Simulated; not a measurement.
Take V5Si3 (space group I4/mcm, No. 140; a = 9.309 Å, c = 4.677 Å) as the base.

The values are results of DFT with PBEsol, PAW potentials and a 420 eV plane-wave cutoff, no spin-orbit coupling, not measurements.

Before the change:

```
Item                   Value
-------------------  -------
Lattice parameter a  9.309 Å
```

The change: a hydrostatic pressure of 10 GPa.

Task: What happens to the lattice parameter a?

Result: The lattice parameter a drops by 0.1264 Å to 9.182 Å.

Load acts through the strain it causes; cell and atoms are relaxed under it. Whether these cells are dynamically stable was not tested. No other phases were tried under pressure. Starting moments died away, wholly or in part, for the base; another magnetic solution may exist. The final runs are not spin-polarised.
